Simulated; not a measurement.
Consider this model of molten IGZO (In10Ga10Zn5O35). The frame is taken from the liquid, at a set temperature of 2100 K (mean kinetic temperature of the stretch 2132 K), run with the CHGNet potential and a short-range wall. O atoms were pushed apart under 1.9 Å during the dynamics, to hinder bonds among them. The volume is set by the preparation, not predicted. It is a model cell: composition and starting density were chosen by hand, and all elements were melted together. Levels lie close to the Fermi energy in this frame, and no moments were tried. The stretch lasted under a few ps.

```yaml
crystal:
  lattice:
    - [9.14361, 0.00000, 0.00000]
    - [0.00000, 9.14361, 0.00000]
    - [0.00000, 0.00000, 9.14361]
  atoms:
    - { symbol: In, position: [0.93464, 0.30512, 0.24428] }
    - { symbol: In, position: [0.33158, 0.48887, 0.72974] }
    - { symbol: In, position: [0.18552, 0.20910, 0.86020] }
    - { symbol: In, position: [0.12556, 0.95646, 0.18847] }
    - { symbol: In, position: [0.75263, 0.77729, 0.95405] }
    - { symbol: In, position: [0.18482, 0.83864, 0.80467] }
    - { symbol: In, position: [0.35583, 0.24499, 0.25915] }
    - { symbol: In, position: [0.01320, 0.04574, 0.54242] }
    - { symbol: In, position: [0.16845, 0.59683, 0.29719] }
    - { symbol: In, position: [0.66054, 0.36863, 0.00012] }
    - { symbol: Ga, position: [0.85584, 0.57742, 0.35368] }
    - { symbol: Ga, position: [0.50870, 0.79710, 0.67050] }
    - { symbol: Ga, position: [0.41316, 0.65621, 0.06838] }
    - { symbol: Ga, position: [0.01326, 0.38730, 0.54430] }
    - { symbol: Ga, position: [0.51567, 0.90731, 0.29880] }
    - { symbol: Ga, position: [0.05400, 0.58284, 0.90835] }
    - { symbol: Ga, position: [0.43593, 0.09124, 0.63958] }
    - { symbol: Ga, position: [0.81659, 0.88540, 0.34678] }
    - { symbol: Ga, position: [0.84795, 0.71221, 0.67419] }
    - { symbol: Ga, position: [0.64136, 0.22516, 0.33606] }
    - { symbol: Zn, position: [0.43401, 0.03700, 0.99264] }
    - { symbol: Zn, position: [0.79178, 0.05368, 0.10853] }
    - { symbol: Zn, position: [0.50703, 0.58245, 0.34473] }
    - { symbol: Zn, position: [0.84310, 0.22523, 0.78855] }
    - { symbol: Zn, position: [0.68009, 0.33022, 0.60017] }
    - { symbol: O, position: [0.87194, 0.85410, 0.12397] }
    - { symbol: O, position: [0.47980, 0.93830, 0.51670] }
    - { symbol: O, position: [0.35585, 0.26627, 0.71063] }
    - { symbol: O, position: [0.96874, 0.04770, 0.32573] }
    - { symbol: O, position: [0.55465, 0.20065, 0.13388] }
    - { symbol: O, position: [0.52700, 0.81859, 0.03920] }
    - { symbol: O, position: [0.52431, 0.50583, 0.54023] }
    - { symbol: O, position: [0.49543, 0.19652, 0.46306] }
    - { symbol: O, position: [0.72198, 0.42512, 0.29442] }
    - { symbol: O, position: [0.83857, 0.26659, 0.48878] }
    - { symbol: O, position: [0.22480, 0.04248, 0.68970] }
    - { symbol: O, position: [0.69280, 0.73533, 0.33139] }
    - { symbol: O, position: [0.10026, 0.20222, 0.11251] }
    - { symbol: O, position: [0.08329, 0.79309, 0.34746] }
    - { symbol: O, position: [0.08969, 0.98745, 0.93624] }
    - { symbol: O, position: [0.83876, 0.88362, 0.58026] }
    - { symbol: O, position: [0.18119, 0.54162, 0.55104] }
    - { symbol: O, position: [0.45204, 0.49444, 0.96434] }
    - { symbol: O, position: [0.54695, 0.97158, 0.77864] }
    - { symbol: O, position: [0.00758, 0.22691, 0.69485] }
    - { symbol: O, position: [0.19401, 0.70192, 0.01664] }
    - { symbol: O, position: [0.33453, 0.69988, 0.69758] }
    - { symbol: O, position: [0.78651, 0.54733, 0.97435] }
    - { symbol: O, position: [0.83349, 0.24243, 0.06867] }
    - { symbol: O, position: [0.98213, 0.52001, 0.20657] }
    - { symbol: O, position: [0.66099, 0.68395, 0.75719] }
    - { symbol: O, position: [0.66660, 0.02029, 0.28166] }
    - { symbol: O, position: [0.14013, 0.42012, 0.83010] }
    - { symbol: O, position: [0.65046, 0.29973, 0.79493] }
    - { symbol: O, position: [0.40532, 0.73208, 0.25892] }
    - { symbol: O, position: [0.32787, 0.47426, 0.22621] }
    - { symbol: O, position: [0.84501, 0.54284, 0.55183] }
    - { symbol: O, position: [0.33703, 0.02326, 0.21980] }
    - { symbol: O, position: [0.13626, 0.29570, 0.39289] }
    - { symbol: O, position: [0.02256, 0.70207, 0.75595] }
```

Calculation: PBE, scalar-relativistic without spin-orbit coupling (plane waves to 420 eV, PAW). Sampling: the zone centre alone; Fermi-Dirac width 0.1 eV; no spin polarisation. One k-point is coarse where levels lie close to the Fermi energy, as here: forces can move by some tenths of an eV/Å on a denser mesh.

Task: What static pressure (without the ions' kinetic part) does the frame have on this sampling and cutoff?

Result: 85.4 kbar

Task: List the forces that the calculation returns.

Result: 
| atom | Fx | Fy | Fz |
|---|---|---|---|
| In1 | 3.21 | -1.27 | 1.47 |
| In2 | 2.60 | -1.47 | -1.14 |
| In3 | -0.60 | -2.35 | 1.61 |
| In4 | -0.82 | -0.39 | -2.19 |
| In5 | -2.38 | -1.42 | 0.95 |
| In6 | 2.21 | 1.65 | -0.04 |
| In7 | -3.13 | 1.84 | 0.37 |
| In8 | 1.33 | 0.21 | 1.17 |
| In9 | 1.37 | 0.94 | 2.06 |
| In10 | -2.65 | 2.20 | 1.58 |
| Ga11 | -3.17 | 1.46 | -0.89 |
| Ga12 | 0.69 | 0.13 | -0.36 |
| Ga13 | -1.46 | -0.44 | -0.68 |
| Ga14 | 2.13 | 0.68 | 0.76 |
| Ga15 | -4.60 | -2.58 | 0.92 |
| Ga16 | -0.46 | -1.94 | 3.06 |
| Ga17 | -0.65 | 0.71 | 0.30 |
| Ga18 | 2.38 | 0.39 | 0.64 |
| Ga19 | -1.89 | -1.40 | -2.00 |
| Ga20 | 1.68 | 1.07 | -0.46 |
| Zn21 | 1.38 | -1.27 | 0.11 |
| Zn22 | 0.51 | -1.21 | -0.98 |
| Zn23 | 0.92 | -1.85 | 2.11 |
| Zn24 | -2.05 | -0.07 | 1.85 |
| Zn25 | -2.33 | 2.86 | -1.16 |
| O26 | 0.19 | 1.36 | 0.10 |
| O27 | 0.39 | -3.05 | -1.71 |
| O28 | 0.63 | 0.09 | 1.06 |
| O29 | -2.08 | 0.06 | 0.24 |
| O30 | -1.02 | 1.01 | -0.66 |
| O31 | 1.25 | 1.96 | -0.77 |
| O32 | 0.13 | -0.44 | 0.33 |
| O33 | -0.23 | 1.49 | -0.57 |
| O34 | -1.61 | -0.98 | -0.92 |
| O35 | -0.01 | -1.66 | -1.16 |
| O36 | -0.54 | -2.04 | -1.65 |
| O37 | 0.48 | -1.87 | 0.52 |
| O38 | 2.34 | -0.08 | -0.31 |
| O39 | -0.95 | 0.45 | 0.37 |
| O40 | 0.09 | 0.76 | 1.18 |
| O41 | 0.66 | 2.02 | -1.77 |
| O42 | -2.15 | -1.66 | -1.45 |
| O43 | 0.49 | -0.63 | -1.03 |
| O44 | -1.14 | 1.57 | 1.46 |
| O45 | 1.48 | -0.31 | -0.76 |
| O46 | 0.13 | -0.46 | -0.31 |
| O47 | 0.55 | 3.10 | 0.70 |
| O48 | 2.73 | 1.70 | -0.50 |
| O49 | -0.91 | -0.94 | -3.30 |
| O50 | -0.56 | 1.03 | -0.05 |
| O51 | 0.58 | 0.93 | -0.59 |
| O52 | 2.82 | 1.22 | 0.80 |
| O53 | -1.40 | 2.16 | 1.23 |
| O54 | 1.01 | -1.79 | -0.64 |
| O55 | -0.81 | 1.30 | 0.98 |
| O56 | 2.16 | -1.84 | -0.34 |
| O57 | 1.45 | -0.06 | 0.39 |
| O58 | 1.51 | -0.54 | -0.52 |
| O59 | -0.94 | 0.01 | 0.52 |
| O60 | -0.94 | -0.34 | 0.08 |
(forces in eV/Å)
